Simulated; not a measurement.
```
CELL_PARAMETERS angstrom
      7.14302    -0.00020     0.03916
      0.00015     7.14345    -0.02737
     -1.50803     0.36688    24.75449
ATOMIC_POSITIONS crystal
  C  0.52816 0.00037 0.06786
  C  0.03944 0.98216 0.06921
  C  0.77864 0.24421 0.06820
  C  0.28559 0.23631 0.06900
  C  0.52310 0.49346 0.06683
  C  0.02105 0.49519 0.06816
  C  0.77947 0.73463 0.06719
  C  0.27068 0.75279 0.07084
  C  0.65891 0.11634 0.03214
  C  0.19281 0.07302 0.03629
  C  0.87447 0.38728 0.03408
  C  0.40573 0.35563 0.03315
  C  0.63785 0.62077 0.03180
  C  0.11060 0.65871 0.03902
  C  0.93523 0.82730 0.03503
  C  0.36046 0.90912 0.03646
  C  0.29515 0.99130 0.14307
  C  0.79311 0.98919 0.13988
  C  0.54382 0.24196 0.14216
  C  0.04307 0.23877 0.14015
  C  0.29004 0.49015 0.14015
  C  0.78948 0.48847 0.14202
  C  0.54166 0.74011 0.13991
  C  0.03997 0.73839 0.14284
  C  0.41755 0.11867 0.10735
  C  0.91458 0.11350 0.10355
  C  0.65831 0.36742 0.10580
  C  0.15908 0.36493 0.10318
  C  0.40530 0.61846 0.10376
  C  0.90384 0.61290 0.10705
  C  0.66125 0.86629 0.10278
  C  0.16163 0.86658 0.10969
  C  0.55755 0.98674 0.21344
  C  0.05553 0.98774 0.21343
  C  0.80695 0.23608 0.21339
  C  0.30564 0.23858 0.21355
  C  0.55457 0.48832 0.21339
  C  0.05574 0.48576 0.21346
  C  0.80445 0.73765 0.21347
  C  0.30647 0.73625 0.21342
  C  0.67604 0.11332 0.17718
  C  0.17505 0.11504 0.17768
  C  0.92389 0.36166 0.17717
  C  0.42320 0.36530 0.17730
  C  0.67211 0.61412 0.17727
  C  0.17295 0.61173 0.17757
  C  0.92236 0.86346 0.17757
  C  0.42611 0.86321 0.17760
  C  0.31980 0.98453 0.28543
  C  0.82002 0.98437 0.28567
  C  0.56967 0.23465 0.28545
  C  0.06974 0.23426 0.28567
  C  0.31956 0.48447 0.28567
  C  0.81932 0.48451 0.28545
  C  0.56966 0.73454 0.28565
  C  0.06965 0.73439 0.28543
  C  0.43813 0.11117 0.24935
  C  0.93813 0.11059 0.24965
  C  0.68753 0.36095 0.24927
  C  0.18771 0.36074 0.24972
  C  0.43762 0.61081 0.24967
  C  0.93719 0.61061 0.24935
  C  0.68801 0.86083 0.24971
  C  0.18783 0.86076 0.24933
  C  0.58355 0.98186 0.35744
  C  0.08373 0.98165 0.35789
  C  0.83312 0.23201 0.35751
  C  0.33313 0.23143 0.35781
  C  0.58343 0.48183 0.35783
  C  0.08325 0.48177 0.35745
  C  0.83406 0.73199 0.35781
  C  0.33364 0.73179 0.35748
  C  0.70152 0.10833 0.32149
  C  0.20158 0.10795 0.32171
  C  0.95123 0.35823 0.32149
  C  0.45146 0.35807 0.32173
  C  0.70161 0.60820 0.32173
  C  0.20160 0.60806 0.32151
  C  0.95193 0.85809 0.32171
  C  0.45169 0.85812 0.32149
  C  0.34805 0.97730 0.42986
  C  0.84736 0.98094 0.42999
  C  0.59620 0.22756 0.42947
  C  0.09522 0.22928 0.42998
  C  0.34515 0.47939 0.42956
  C  0.84889 0.47915 0.42959
  C  0.59831 0.73086 0.42959
  C  0.09915 0.72847 0.42989
  C  0.46562 0.10402 0.39361
  C  0.96431 0.10651 0.39377
  C  0.71573 0.35486 0.39373
  C  0.21371 0.35586 0.39372
  C  0.46478 0.60635 0.39374
  C  0.96680 0.60495 0.39369
  C  0.71551 0.85683 0.39369
  C  0.21668 0.85428 0.39377
  C  0.61217 0.97766 0.50397
  C  0.11294 0.97518 0.50136
  C  0.85668 0.22910 0.50360
  C  0.35371 0.22394 0.49981
  C  0.60963 0.47601 0.49748
  C  0.11001 0.47630 0.50438
  C  0.86741 0.72969 0.50011
  C  0.36596 0.72413 0.50340
  C  0.72819 0.10383 0.46701
  C  0.22744 0.10064 0.46500
  C  0.97815 0.35341 0.46728
  C  0.47611 0.35131 0.46408
  C  0.73128 0.60420 0.46433
  C  0.22959 0.60248 0.46725
  C  0.98177 0.85413 0.46514
  C  0.48121 0.85244 0.46701
  C  0.36550 0.98699 0.57400
  C  0.89673 0.95536 0.57307
  C  0.57863 0.26941 0.57085
  C  0.11235 0.22624 0.57501
  C  0.41074 0.43354 0.57070
  C  0.83610 0.51522 0.57213
  C  0.66059 0.68393 0.56814
  C  0.13343 0.72181 0.57537
  C  0.48567 0.10629 0.53815
  C  0.99260 0.09840 0.53896
  C  0.73183 0.36042 0.53795
  C  0.24311 0.34223 0.53930
  C  0.50057 0.58979 0.53633
  C  0.99180 0.60796 0.53997
  C  0.75019 0.84741 0.53899
  C  0.24816 0.84913 0.54033
  W  0.41683 0.82278 0.70789
  W  0.61897 0.42567 0.70900
  W  0.01906 0.62301 0.70911
  W  0.22422 0.22798 0.70688
  W  0.80956 0.02624 0.70627
  W  0.29489 0.55477 0.64273
  W  0.48662 0.12005 0.64185
  W  0.93530 0.33155 0.64151
  W  0.07738 0.92636 0.64153
  W  0.71857 0.69960 0.64886
  W  0.44039 0.81958 0.83532
  W  0.64360 0.41733 0.83615
  W  0.04315 0.62216 0.83469
  W  0.24239 0.22083 0.83486
  W  0.84084 0.02155 0.83519
  W  0.33089 0.52304 0.77185
  W  0.52886 0.12175 0.77230
  W  0.93043 0.32097 0.77199
  W  0.12767 0.92524 0.77101
  W  0.72813 0.72041 0.77247
  W  0.47641 0.78771 0.96442
  W  0.69392 0.41623 0.96561
  W  0.05281 0.64273 0.95830
  W  0.28451 0.22273 0.96531
  W  0.83602 0.01105 0.96565
  W  0.35444 0.51986 0.89926
  W  0.54702 0.11461 0.90030
  W  0.96170 0.31630 0.90087
  W  0.15230 0.91689 0.89817
  W  0.75227 0.71955 0.89805
```

The first 128 atoms are the substrate (C-dia), the rest the film (W).

Level of theory: PBE (plane waves to 420 eV, PAW). Spin–orbit coupling is left out; the runs are not spin-polarised. Its k-point mesh 4×4×1, Fermi–Dirac width 0.05 eV.

Describe the bonding at the interfaces and give the barriers.

A periodic stack without vacuum, bcc W (0 0 1) on diamond (0 0 1) (film strained to the substrate, started from cuts of the bulks and a machine-learned relaxation; slabs C128 and W30, which can lie off the formulas): substrate slab C128, film W30, surface cells [[0, -2], [4, 2]] and [[-2, 1], [-1, -2]], film strained by +0.3 and +0.3 %, outermost planes C/C and W/W as cut, which need not be the usual terminations and can put a slab off its formula.
```
Item                                                                                     Result
------------------------------------------------------------------------------  ---------------
interface area                                                                          51.0 Å²
period                                                                                  24.76 Å
heights between the nearest atoms of the two slabs at the two interfaces        1.64 and 1.64 Å
C–W contacts across the interfaces within 1.22 times the sum of covalent radii  32, mean 2.42 Å
hole barrier (PBE)                                                                      0.62 eV
electron barrier (PBE)                                                                  3.51 eV
```
